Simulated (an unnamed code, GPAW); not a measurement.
A GPAW input for a self-consistent single point of Zr4CuNi (I422, 6 atoms in the cell) (DFT PBEsol, plane waves, GPAW PAW datasets PBEsol (made by gpaw-setup)):

```python
from ase import Atoms
from ase.units import GPa
from gpaw import GPAW, PW

atoms = Atoms(['Zr', 'Zr', 'Zr', 'Zr', 'Cu', 'Ni'],
              cell=[[-3.295115, 3.295115, 2.603845],
                    [3.295115, -3.295115, 2.603845],
                    [3.295115, 3.295115, -2.603845]],
              scaled_positions=[[0.411190, 0.911190, 0.822380],
                                [0.911190, 0.088810, 0.500000],
                                [0.088810, 0.588810, 0.177620],
                                [0.588810, 0.411190, 0.500000],
                                [0.500000, 0.500000, 0.000000],
                                [0.000000, 0.000000, 0.000000]],
              pbc=True)

calc = GPAW(mode=PW(850),
            xc='PBEsol',
            kpts=(5, 5, 5),
            occupations={'name': 'methfessel-paxton', 'width': 0.136, 'order': 0},
            nbands=-10,
            convergence={'forces': 0.001},
            symmetry={'symmorphic': False, 'tolerance': 0.0005},
            maxiter=120,
            txt='-')

atoms.calc = calc

energy = atoms.get_potential_energy()
print('Energy (eV):', round(energy, 6))
forces = atoms.get_forces()
print('Forces (eV/Ang):')
print(forces.round(5))
stress = atoms.get_stress()
print('Stress (GPa, Voigt):', (stress / GPa).round(4))
```

Task: Write the same calculation as an input for the unnamed code.

Result: One input that does it (others would too):

Unnamed-code input:
```yaml
# Zr4CuNi
crystal:
  lattice:
    - [-3.295115, 3.295115, 2.603845]
    - [3.295115, -3.295115, 2.603845]
    - [3.295115, 3.295115, -2.603845]
  atoms:
    - { symbol: Zr, position: [0.411190, 0.911190, 0.822380] }
    - { symbol: Zr, position: [0.911190, 0.088810, 0.500000] }
    - { symbol: Zr, position: [0.088810, 0.588810, 0.177620] }
    - { symbol: Zr, position: [0.588810, 0.411190, 0.500000] }
    - { symbol: Cu, position: [0.500000, 0.500000, 0.000000] }
    - { symbol: Ni, position: [0.000000, 0.000000, 0.000000] }
basis:
  ecutwfc: 420.0
kpoints:
  mp_grid: { grid: [5, 5, 5] }
hamiltonian:
  xc: pbesol
  pseudopotentials: { paw: { folder: ./paw }, kind: paw }
scf:
  occupations: { method: gaussian, width: 0.136 }
output:
  forces: true
  eigenvalues: true
  stress: true
```

Basis, cutoffs, solver keys and any potentials are the target program's own. This input uses DFT, PBEsol, plane waves, PAW files made with PBE.

The starting cell comes from a database of computed structures (which also holds hypothetical and non-ambient phases and stackings), without a prior relaxation at this level.
